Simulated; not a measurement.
Start from ZnS in the zinc blende structure (space group F-43m, No. 216; a = 5.4435 Å). Axes: x, y, z lie along the cube axes.

Level of theory: PBE (plane waves to 420 eV, PAW, scalar-relativistic without spin-orbit coupling), earlier PAW set.

A first run, uniaxial strain ε_zz = +0.65 %, gives secant values C11 ≈ 96 GPa and C12 ≈ 55 GPa from its stress. A second run applies isotropic strain −1.06 %.

Q: What does linear elasticity predict for the bulk modulus −ΔP/(ΔV/V₀) in the second run, and what does the run give?

A: Linear elasticity: (C11 + 2 C12)/3 = 69 GPa. The run gives 76 GPa; any difference comes from nonlinear terms at these strains and numerical noise.

Whether these cells are dynamically stable was not tested.

The program is a first-principles code.
